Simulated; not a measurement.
H2O on monolayer 1H MoS2, one in a 3x3 cell, energies for each (79.0 Å²). Energies are against H2O(g), without zero-point or thermal terms; each row is named by its start.

These are PBE with D3(BJ) dispersion (plane waves to 420 eV, PAW) values and carry that method's errors.

Model: 30-atom slab, 2x2x1 mesh, Fermi-Dirac 0.01 eV, dipole correction, 1 atoms held, the rest relaxed; each run with such symmetry as its start has; no spin, no spin-orbit, no U.

A negative adsorption energy means that the adsorbate is more stable on the surface than in its reference. Starts that drift may end in the same place. Heights count from the host atoms within 0.3 Å of the top one.

| starting site | E_ads (eV) | height (Å) | nearest host atom (Å) | bonded to | change of the vacuum step (eV) | lateral drift (Å) |
|---|---|---|---|---|---|---|
| top S | -0.17 | 2.89 | S 3.37 | none within bonding distance | 0.35 | 1.7 |
| over Mo at depth 1.6 Å | -0.16 | 2.95 | S 3.47 | none within bonding distance | 0.57 | 0.0 |
| hollow S-S-S | -0.17 | 2.90 | S 3.44 | none within bonding distance | 0.53 | 0.0 |
| bridge S-S (span 3.2 Å) | -0.16 | 2.95 | S 3.44 | none within bonding distance | 0.51 | 0.8 |
